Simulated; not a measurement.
Input:

```xyz
6
Lattice="4.4667 0.0000 0.0000 -2.2334 3.8683 -0.0128 0.0000 -0.0322 9.7591" Properties=species:S:1:pos:R:3 pbc="T T T"
Hg     3.4394    -0.0215     6.5061
Hg    -1.7190     2.9645     3.2399
Hg     0.5144     0.8931     0.0004
S      1.9921    -0.0054     1.6265
S     -0.9967     1.7030     8.1345
S      1.2366     2.1224     4.8648
```

No spin polarisation.

Calculations: PBE (plane waves to 420 eV, PAW, no spin-orbit coupling), earlier PAW set. Γ-centred 9×9×4 mesh, Fermi–Dirac width 0.05 eV.

Task: Predict the band gap, pressure and gap character.

Result: The band gap is 1.83 eV and the pressure (mean of the normal stresses, compression positive) comes out as 0.00 GPa. The gap character is indirect, A–Γ (33 % along) → Γ.

With Hg present, leaving out spin-orbit coupling can change the band edges. The cells carry an imposed strain or load. Whether these cells are dynamically stable was not tested. The cell was made from HgS (space group P3_221, No. 154; made of chains) by this change: tensor shear ε_yz = −0.33 %. No dispersion term is included, though the crystal is made of layers, chains or molecules, so its spacings can come out too wide.

The program is an electronic-structure code.
